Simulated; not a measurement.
Subject: the work of separation: the energy to part the stack into its two relaxed parts, divided by the in-plane area. Reaction: cell A → cell B + cell C.

Cell A: a slab of composition C41H4W9 built on C (diamond, Fd-3m) (111), with 32 atoms on that crystal's sites, 54 atoms, hexagonal cell of 5.05 Å (22.1 Å²), symmetry P3 within 0.02 Å, 16.7 Å thick under 17 Å of vacuum, in-plane vectors held at the crystal's; planes from bottom to top: H4 | C4 × 6 | C8 | W3 | C3 | W3 | C3 | W3 | C3, its two faces unlike (dipole correction applied); foreign atoms: four times H bound to 1 C at 1.11 Å; two times W bound to 6 C at 2.01–2.27 Å; two times W bound to 6 C at 2.18–2.22 Å; W bound to 6 C at 2.21–2.44 Å; W bound to 7 C at 2.22–2.45 Å; W bound to 6 C at 2.01–2.29 Å and others; spin state with PBE: run without spin, k-point mesh 8×8×1.
```
CELL_PARAMETERS angstrom
      5.05098     0.00000     0.00000
     -2.52549     4.37427     0.00000
      0.00000     0.00000    33.27349
ATOMIC_POSITIONS crystal
  C  0.11093 0.26368 0.29240
  C  0.27752 0.09708 0.27772
  C  0.44384 0.42971 0.35462
  C  0.11094 0.26369 0.33909
  C  0.27754 0.09710 0.41685
  C  0.44427 0.43039 0.40134
  C  0.10696 0.26624 0.47902
  C  0.27759 0.09712 0.46542
  H  0.27757 0.09708 0.24438
  C  0.11093 0.76392 0.29240
  C  0.27763 0.59715 0.27781
  C  0.44381 0.93076 0.35462
  C  0.11092 0.76393 0.33909
  C  0.27638 0.59633 0.41634
  C  0.44412 0.93039 0.40134
  C  0.10836 0.75730 0.47901
  C  0.27964 0.59784 0.46315
  H  0.27826 0.59745 0.24447
  C  0.61068 0.26366 0.29241
  C  0.77746 0.09698 0.27781
  C  0.94420 0.43043 0.35442
  C  0.61069 0.26366 0.33909
  C  0.77796 0.09830 0.41634
  C  0.94422 0.43044 0.40077
  C  0.61741 0.26780 0.47900
  C  0.77626 0.09509 0.46314
  H  0.77713 0.09639 0.24448
  C  0.61085 0.76376 0.29253
  C  0.77745 0.59713 0.27781
  C  0.94491 0.93082 0.35462
  C  0.61085 0.76377 0.33931
  C  0.77834 0.59673 0.41634
  C  0.94425 0.93054 0.40133
  C  0.61098 0.76383 0.47782
  C  0.77686 0.59846 0.46312
  H  0.77710 0.59740 0.24448
  W  0.94498 0.43083 0.71241
  C  0.27778 0.76425 0.74550
  W  0.94491 0.43079 0.62473
  C  0.27689 0.76402 0.66649
  W  0.94494 0.43094 0.53831
  C  0.27822 0.76560 0.58122
  W  0.27832 0.09750 0.71236
  C  0.61159 0.43030 0.74549
  W  0.27823 0.09748 0.62471
  C  0.61174 0.42961 0.66649
  W  0.27820 0.09717 0.53747
  C  0.61000 0.42931 0.58120
  W  0.61164 0.76415 0.71270
  C  0.94559 0.09792 0.74549
  W  0.61157 0.76413 0.62627
  C  0.94617 0.09883 0.66649
  W  0.61146 0.76408 0.54317
  C  0.94633 0.09739 0.58118
```

Cell B: a slab of C (diamond, Fd-3m) cut along (111), 36 atoms, hexagonal cell of 5.05 Å (22.1 Å²), symmetry P3m1 within 0.02 Å, 7.7 Å thick under 16 Å of vacuum, in-plane vectors held at the crystal's; planes from bottom to top: H4 | C4 × 6 | C8, its two faces unlike (dipole correction applied); added, foreign or displaced atoms, below the bottom plane: four times H bound to 1 C at 1.11 Å; spin state with PBE: run without spin, k-point mesh 8×8×1.
```
CELL_PARAMETERS angstrom
      5.05098     0.00000     0.00000
     -2.52549     4.37427     0.00000
      0.00000     0.00000    23.80501
ATOMIC_POSITIONS crystal
  C  0.08333 0.29167 0.40357
  C  0.25000 0.12500 0.38309
  C  0.41667 0.45833 0.49037
  C  0.08333 0.29167 0.46889
  C  0.25000 0.12500 0.57632
  C  0.41667 0.45833 0.55606
  C  0.08333 0.29167 0.65900
  C  0.25000 0.12500 0.64764
  H  0.25000 0.12500 0.33652
  C  0.08333 0.79167 0.40357
  C  0.25000 0.62500 0.38309
  C  0.41667 0.95833 0.49037
  C  0.08333 0.79167 0.46889
  C  0.25000 0.62500 0.57632
  C  0.41667 0.95833 0.55606
  C  0.08333 0.79167 0.65900
  C  0.25000 0.62500 0.64764
  H  0.25000 0.62500 0.33652
  C  0.58333 0.29167 0.40357
  C  0.75000 0.12500 0.38309
  C  0.91667 0.45833 0.49037
  C  0.58333 0.29167 0.46889
  C  0.75000 0.12500 0.57632
  C  0.91667 0.45833 0.55606
  C  0.58333 0.29167 0.65900
  C  0.75000 0.12500 0.64764
  H  0.75000 0.12500 0.33652
  C  0.58333 0.79167 0.40357
  C  0.75000 0.62500 0.38309
  C  0.91667 0.95833 0.49037
  C  0.58333 0.79167 0.46889
  C  0.75000 0.62500 0.57632
  C  0.91667 0.95833 0.55606
  C  0.58333 0.79167 0.65900
  C  0.75000 0.62500 0.64764
  H  0.75000 0.62500 0.33652
```

Cell C: a stack of composition W9C9 on the in-plane vectors of C (diamond, Fd-3m) (111), but not a cut of that crystal, 18 atoms, hexagonal cell of 5.05 Å (22.1 Å²), symmetry P3m1 within 0.02 Å, 6.8 Å thick under 16 Å of vacuum, so it may be strained; planes from bottom to top: (W3 | C3) × 3, its two faces unlike (dipole correction applied); foreign atoms: three times W bound to 6 C at 2.01–2.27 Å; three times W bound to 6 C at 2.18–2.23 Å; three times W bound to 3 C at 2.16 Å; a model cell; spin state with PBE: run without spin, k-point mesh 8×8×1.
```yaml
crystal:
  lattice:
    - [5.05098, 0.00000, 0.00000]
    - [-2.52549, 4.37427, 0.00000]
    - [0.00000, 0.00000, 23.12019]
  atoms:
    - { symbol: W, position: [0.00000, 0.37500, 0.59680] }
    - { symbol: C, position: [0.33333, 0.70833, 0.64423] }
    - { symbol: W, position: [0.00000, 0.37500, 0.47109] }
    - { symbol: C, position: [0.33333, 0.70833, 0.53065] }
    - { symbol: W, position: [0.00000, 0.37500, 0.34927] }
    - { symbol: C, position: [0.33333, 0.70833, 0.40796] }
    - { symbol: W, position: [0.33333, 0.04167, 0.59680] }
    - { symbol: C, position: [0.66667, 0.37500, 0.64423] }
    - { symbol: W, position: [0.33333, 0.04167, 0.47109] }
    - { symbol: C, position: [0.66667, 0.37500, 0.53065] }
    - { symbol: W, position: [0.33333, 0.04167, 0.34927] }
    - { symbol: C, position: [0.66667, 0.37500, 0.40796] }
    - { symbol: W, position: [0.66667, 0.70833, 0.59680] }
    - { symbol: C, position: [0.00000, 0.04167, 0.64423] }
    - { symbol: W, position: [0.66667, 0.70833, 0.47109] }
    - { symbol: C, position: [0.00000, 0.04167, 0.53065] }
    - { symbol: W, position: [0.66667, 0.70833, 0.34927] }
    - { symbol: C, position: [0.00000, 0.04167, 0.40796] }
```

Computed with an electronic-structure code (plane waves, PAW), the program's default PAW set, cutoff 420 eV, 500 eV for r2SCAN. The structures are at rest with PBE, within the held lattices; other levels are single points on them. Neutral cells; Fermi-Dirac smearing of at most 0.10 eV in the solids, energies taken to zero width. The lattices are those relaxed with PBE or held as stated, so at other levels the solids can be strained, which adds to the spread. Larger cells are relaxed from a start prepared with the learned potential CHGNet, on a coarser mesh till forces fall under 0.03 eV/Å, which some starts already meet. A dispersion term (D3(BJ), or D4 for r2SCAN) was computed beside these levels and is taken off wherever the name lacks it. Nuclei at rest; no vibrational terms. Cells are local rest points, mostly with their start's symmetry. The runs are scalar-relativistic, without spin-orbit coupling. Values are for these cell sizes. Cell A has symmetry P3 within 0.02 Å and got no random move, so less symmetric positions, which may lie lower, weren't tried. Cell B's bare diamond face is held in the unreconstructed 1×1 form, with dangling bonds and without spin. The 2×1 reconstruction with π-bonded chains lies lower, so the work of separation into a reconstructed face would be smaller. Cell C has symmetry P3m1 within 0.02 Å and got no random move, so less symmetric positions, which may lie lower, weren't tried.

Task: What is the computed value (PBE)?

Result: 5.02 J/m², for cell A → cell B + cell C.

Task: List the value at the remaining levels and say how far they part.

Result: 
| Level | value (J/m²) | less PBE |
|---|---|---|
| r2SCAN | 5.51 | 0.49 |

The levels shown span 0.49 J/m², from PBE (5.02) to r2SCAN (5.51).

The program is a quantum-chemistry and plane-wave code.
